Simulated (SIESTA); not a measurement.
Input and output of a self-consistent single point for LaGe3Ir (I4mm, 5 atoms in the cell) (SIESTA).

Method of the run: GGA PBEsol, numerical atomic orbitals TZP, PseudoDojo PBEsol standard norm-conserving potentials (rewritten from UPF to PSML) in SIESTA.

```yaml
crystal:
  lattice:
    - [-2.23029, 2.23029, 5.06692]
    - [2.23029, -2.23029, 5.06692]
    - [2.23029, 2.23029, -5.06692]
  atoms:
    - { symbol: La, position: [0.58346, 0.58346, 0.00000] }
    - { symbol: Ge, position: [0.34263, 0.84263, 0.50000] }
    - { symbol: Ge, position: [0.84263, 0.34263, 0.50000] }
    - { symbol: Ge, position: [0.00049, 0.00049, 0.00000] }
    - { symbol: Ir, position: [0.23877, 0.23877, 0.00000] }
```

Reference input (self-consistent single point, DFT, GGA PBEsol, numerical atomic orbitals TZP, PseudoDojo PBEsol standard norm-conserving potentials (rewritten from UPF to PSML)): XC.functional = GGA; XC.authors = PBEsol; potentials = PseudoDojo PBEsol standard; PAO.BasisSize = TZP; PAO.EnergyShift = 0.01 Ry; MeshCutoff = 300 Ry; kgrid.MonkhorstPack = 5 5 5; OccupationFunction = MP; OccupationMPOrder = 0; ElectronicTemperature = 100 meV; MaxSCFIterations = 150; SCF.Mixer.Method = Broyden. This run's input differs from it in these lines:

```diff
@@ -32,5 +32,5 @@
 %block kgrid.MonkhorstPack
-    5   0   0  0.0
-    0   5   0  0.0
-    0   0   5  0.0
+    9   0   0  0.0
+    0   9   0  0.0
+    0   0   9  0.0
 %endblock kgrid.MonkhorstPack
@@ -38,3 +38,3 @@
 OccupationMPOrder            0
-ElectronicTemperature        100.0 meV
+ElectronicTemperature        20.0 meV
```

Log, with long lists cut:

```
        iscf     Eharris(eV)        E_KS(eV)     FreeEng(eV)     dDmax    Ef(eV) dHmax(eV)
   scf:    1   -11279.912271   -11336.169951   -11336.170965  1.751053 -2.924188 31.272068
   scf:    2   -11371.452950   -11359.542451   -11359.542754  0.297456 -3.450394 10.216154
   scf:    3   -11362.467263   -11361.630176   -11361.630412  0.091356 -3.693272  2.714513
   scf:    4   -11361.428505   -11361.764817   -11361.764969  0.125971 -3.920905  2.520337
   scf:    5   -11362.116831   -11361.995138   -11361.995411  0.018475 -3.890525  0.614402
   [... 11 lines left out ...]
   scf:   17   -11362.026459   -11362.026459   -11362.026776  0.000021 -3.889419  0.000858
   scf:   18   -11362.026459   -11362.026459   -11362.026776  0.000016 -3.889423  0.000724
   scf:   19   -11362.026459   -11362.026459   -11362.026776  0.000012 -3.889428  0.000615
   scf:   20   -11362.026459   -11362.026459   -11362.026776  0.000009 -3.889432  0.000528
SCF Convergence by DM+H criterion
max |DM_out - DM_in|         :     0.0000091676
max |H_out - H_in|      (eV) :     0.0005276467
SCF cycle converged after 20 iterations

Using DM_out to compute the final energy and forces

siesta: E_KS(eV) =           -11362.0265

siesta: E_KS - E_eggbox =    -11362.0265

siesta: Atomic forces (eV/Ang):
     1    0.000379    0.000379   -0.147855
     2   -0.000845   -0.000559   -0.020195
     3   -0.000559   -0.000845   -0.020195
     4    0.000183    0.000183    0.211026
     5   -0.002602   -0.002602   -0.020953
   Tot   -0.003444   -0.003444    0.001827
   Max    0.211026
   Res    0.067163    sqrt( Sum f_i^2 / 3N )
   Max    0.211026    constrained

Stress tensor Voigt[x,y,z,yz,xz,xy] (kbar):        8.49        8.49       11.60        1.25        1.25       -0.01
   [... lines left out ...]
siesta: FreeEng =    -11362.026776
   [... lines left out ...]
siesta:     0.005300   -0.000006    0.000780
siesta:    -0.000006    0.005300    0.000780
siesta:     0.000780    0.000780    0.007242

siesta: Cell volume =        100.815000 Ang**3

siesta: Pressure (static):
siesta:                Solid            Molecule  Units
siesta:          -0.00006478         -0.00002623  Ry/Bohr**3
siesta:          -0.00594747         -0.00240832  eV/Ang**3
siesta:          -9.52890328         -3.85855082  kBar
```

The run converged in 20 iterations. Against the reference run the free energy hardly moves (within 1 meV/atom), the pressure stays near -0.95 GPa while the zz stress (positive for compression) goes from -0.83 to -1.16 GPa and the largest force goes from 0.272 to 0.211 eV/Å.

The starting cell comes from a database of computed structures (which also holds hypothetical and non-ambient phases and stackings), without a prior relaxation at this level. Its lattice was rescaled by up to half a per cent. One atom was moved a little off its site on purpose. Spin polarisation is off. Values carry the incompleteness of an atom-centred basis.

Cost on one core of a shared machine: roughly 4 min.
